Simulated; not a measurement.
# TaRu under a change: Ru → Au

Take TaRu (space group P4/mmm, No. 123; a = 3.025 Å, c = 3.386 Å) as the base.

The change: every Ru is replaced by Au, then cell and atoms are relaxed.

Computed with Kohn–Sham DFT with the PBEsol functional, run with PAW and 420 eV plane waves, without spin-orbit coupling. k-mesh 16×16×11 (Γ-centred); smearing 0.05 eV (Fermi–Dirac), for the changed cell.

The volume per atom rises by 1.50 Å³ (15.49 Å³ → 16.99 Å³) and the lattice parameter a decreases by 0.1493 Å (3.025 Å → 2.875 Å). The c/a ratio grows by 0.310 (1.120 → 1.430) and the space group is still P4/mmm (No. 123). The shortest interatomic distance goes up by 0.147 Å, from 2.728 Å to 2.875 Å and the band gap is still zero.

Stability against distortions was not tested. For TaAu in this form, whether it has been made was not checked. All final runs are without spin polarisation. TaAu changed shape or symmetry markedly on relaxing and may have left the parent's structure type.
